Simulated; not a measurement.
We consider antiferromagnetic (type II) rock-salt FeO, described by revPBE (plane waves, PAW).

Run with plane-wave cutoff 520 eV, 14×14×14 k mesh, Fermi–Dirac smearing 0.01 eV, spin-polarised with opposed moments, scalar-relativistic PAW data made under PBE.

Shape and atoms are relaxed at each volume.

Pressure at four volumes; x = ln(V/9.950 Å³). One pressure is withheld.

```csv
V (Å³/atom),x,P (GPa)
9.552,-0.0408,7.05
9.950,0.0000,0.00
10.149,0.0198,-3.04
10.348,0.0392,?
```

Q: Pass a parabola P(x) through the three rows shown, estimate the bulk modulus and its pressure derivative near zero pressure, and predict the withheld pressure.

A: Slopes between the rows: (0.00 − (7.05))/(0.0000 − (-0.0408)) = -172.79 and (-3.04 − (0.00))/(0.0198 − (0.0000)) = -153.54 GPa. Their difference over the span 0.0606 is c = 19.25/0.0606 = 317.7 GPa, so P(x) = 7.05 + (-172.79)(x − (-0.0408)) + 317.7 (x − (-0.0408))(x − (0.0000)). At the middle row B = −dP/dx = −[-172.79 + 317.7 × 0.0408] = 159.8 GPa, and B′ = dB/dP = 2c/B = 4.0. At x = 0.0392 the parabola gives -5.78 GPa; the run gives -5.79 GPa. The Birch–Murnaghan fit to the energies at all volumes has B0 = 159 GPa and B′ = 4.0.

Measured, for comparison: bulk modulus 179 ± 1 GPa (300 K, copied from a table, unchecked, parameter at 300 K and zero pressure of a thermodynamic fit to measurements, isothermal; as tabulated in BurnMan's mineral tables). Computed (rounded) less measured: bulk modulus not scored (unchecked).

Note: the gap of the solid is closed in this run; this level leaves the solid without a gap, although one is measured; the bulk modulus comes from volumes at which shape and atoms were relaxed.

The program is a quantum-chemistry and plane-wave code.
